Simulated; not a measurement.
# A computed series for Mn3Ir: pressure series

The parent structure is Mn3Ir (space group P6_3/mmc, No. 194; non-magnetic; a cell from a computed database). The known Mn3Ir is a cubic, L1₂-type antiferromagnet, so this hexagonal, non-magnetic cell is a model and not the real material.

```xyz
8
Lattice="5.1049 0.0000 0.0000 -2.5524 4.4210 0.0000 0.0000 0.0000 3.9974" Properties=species:S:1:pos:R:3 pbc="T T T"
Mn     0.0000     1.3869     2.9980
Mn    -1.3513     3.7275     2.9980
Mn     1.3513     3.7275     2.9980
Mn     2.5524     3.0340     0.9993
Mn     3.9038     0.6935     0.9993
Mn     1.2011     0.6935     0.9993
Ir     2.5524     1.4737     2.9980
Ir     0.0000     2.9473     0.9993
```

Cell and atoms are relaxed at each pressure.

All numbers come from PBEsol/PAW, scalar-relativistic without spin-orbit coupling.

| pressure (GPa) | volume per atom (Å³/atom) |
|---|---|
| -2 | 11.346 |
| -1 | ? |
| 0 | 11.277 |
| 0.3 | 11.266 |
| 1.5 | 11.226 |
| 3 | 11.176 |
| 5 | 11.112 |
| 7.5 | 11.034 |
| 10 | 10.960 |

Q: Fit the third-order Birch–Murnaghan form P(V) = (3B₀/2)[(V₀/V)^(7/3) − (V₀/V)^(5/3)]·[1 + (3/4)(B₀′ − 4)((V₀/V)^(2/3) − 1)] (squares taken in P) to the rows shown and predict the withheld row.

A: Least squares on the printed values gives V₀ = 11.277 Å³/atom, B₀ = 329 GPa, B₀′ = 4.6; this predicts 11.311 Å³/atom, and the run gives 11.311 Å³/atom, in agreement.

Load acts through the strain it causes; cell and atoms are relaxed under it. Whether these cells are dynamically stable was not tested. Competing high-pressure phases were not computed. Starting moments died away, wholly or in part, for the base; antiferromagnetic orders were not tried. The final runs are not spin-polarised, so the volumes and the fitted B₀ belong to the non-magnetic state and shouldn't be read as those of real, magnetic Mn3Ir.
